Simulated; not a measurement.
The parent structure is HgTe in the zinc blende structure (space group F-43m, No. 216).

```xyz
2
Lattice="0.0000 3.2175 3.2175 3.2175 0.0000 3.2175 3.2175 3.2175 0.0000" Properties=species:S:1:pos:R:3 pbc="T T T"
Hg     0.0000     0.0000     0.0000
Te     1.6087     1.6087     1.6087
```

Cartesian axes are those of the cell as printed.

All numbers come from Kohn–Sham DFT with the LDA functional, run with PAW and 420 eV plane waves, no spin-orbit coupling.

Before the change:

```
Property                        Result
-----------------------------  -------
Pressure                       0.0 GPa
Band gap                          zero
Shortest interatomic distance  2.786 Å
```

The change: uniaxial strain ε_zz = +2.50 %, all other strain components held at zero, atoms relaxed at fixed cell.

### Question
Estimate the effect on the pressure, energy relative to the base, band gap and shortest interatomic distance.

### Answer
The pressure (mean of the normal stresses, compression positive) goes from zero to -1.1 GPa; the energy goes up by 3.7 meV/atom; the band gap remains zero; the shortest interatomic distance rises by 0.0234 Å to 2.810 Å.

The mesh was chosen for an insulator and is coarse for the gapless case. With Hg and Te present, leaving out spin-orbit coupling can change the band edges. Stability against distortions was not tested. The final runs are not spin-polarised. The zero gap of unstrained HgTe is a property of the material, a semimetal with inverted bands.
